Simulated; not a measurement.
System: spinel CdAl₂O₄. Method: PBEsol (plane waves, PAW).

Settings: plane-wave cutoff 520 eV, 8×8×8 k mesh, Fermi–Dirac smearing 0.01 eV, scalar-relativistic PAW data made under PBE.

A third-order Birch–Murnaghan fit to the energies gives V0 = 10.509 Å³/atom, B0 = 186 GPa, B′ = 4.3.

| V (Å³/atom) | P (GPa) |
|---|---|
| 10.090 | ___ |
| 10.300 | ___ |
| 10.510 | -0.01 |
| 10.720 | -3.55 |
| 10.931 | ___ |

Q: Estimate the withheld pressures from this fit; the answers are the runs' own values.

A: 
- 10.090, P (GPa): 8.29
- 10.300, P (GPa): 3.92
- 10.931, P (GPa): -6.74

The formula P = (3/2) B0 (x^(7/3) − x^(5/3)) [1 + (3/4)(B′ − 4)(x^(2/3) − 1)] with x = V0/V meets the computed pressures within 0.03 GPa when these rounded values are put in.

Measured, for comparison: equilibrium volume per atom 10.41 Å³/atom (temperature not stated, no zero-point or thermal correction, from a published cell, temperature and pressure not stated; as tabulated in Brik et al. (2014), arXiv:1401.6631). Computed less measured: equilibrium volume per atom +1.0 %.

Cost on a shared machine: very roughly 8 core-minutes.

The program is a first-principles code.
